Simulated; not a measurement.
ZrO2 (model structure, started from the cotunnite type, Pnma, No. 62, 12 atoms in the cell)

Calculation: PBEsol (plane waves, PAW).

Run with plane-wave cutoff 520 eV, 6×10×6 k mesh (along the axes of the cell as run), Fermi–Dirac smearing 0.01 eV, scalar-relativistic PAW data made under PBE.

Cell (relaxed at this level):

Space group Pnma (No. 62); a = 5.552 Å, b = 3.319 Å, c = 6.472 Å, α = β = γ = 90.00°

| atom | site | symmetry | x | y | z |
|---|---|---|---|---|---|
| Zr | 4c | .m. | 0.2468 | 0.7500 | 0.3890 |
| O | 4c | .m. | 0.1401 | 0.2500 | 0.5746 |
| O | 4c | .m. | 0.0243 | 0.2500 | 0.1611 |

```json
{
 "band_gap": "2.83 eV (on the SCF k mesh)"
}
```

Note: the relaxation could raise the start's symmetry but not lower it, so the cell can be a saddle point.

Spin–orbit coupling is not included.

Static lattice: no zero-point or thermal effects.

Cost on a shared machine: about 13 core-minutes (a rough figure).

A model structure was made by putting elements into a prototype or built by hand; it is no filed structure, need not be a known phase, and can be a saddle point held by its symmetry.
